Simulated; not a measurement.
A computed series for MgO: element substitutions

Start from MgO in the rock salt structure (space group Fm-3m, No. 225).

```xyz
2
Lattice="0.0000 2.1071 2.1071 2.1071 0.0000 2.1071 2.1071 2.1071 0.0000" Properties=species:S:1:pos:R:3 pbc="T T T"
O      0.0000     0.0000     0.0000
Mg     2.1071     2.1071     2.1071
```

Each row replaces one element on all its sites; cell and atoms are relaxed.

Levels (PAW): PBEsol (420 eV, no SOC); r2SCAN (500 eV, spin-orbit coupling left out); HSE06 (420 eV, without spin-orbit coupling).

Band gaps by level, all at the geometries relaxed with PBEsol:

```tsv
case	PBEsol	r2SCAN	HSE06
base	4.62 eV	5.61 eV	6.47 eV
O → F	zero	zero	–
Mg → Sr	3.20 eV	3.79 eV	4.79 eV
Mg → Ca	3.54 eV	4.19 eV	5.31 eV
```

Single points use the geometry relaxed with PBEsol. HSE06 gaps are upper bounds (no full band path). No phonon test of stability was made. As relaxed here, MgF is a hypothetical phase, not in the database extracts checked. All final runs are without spin polarisation. An odd electron count without spin: MgF.
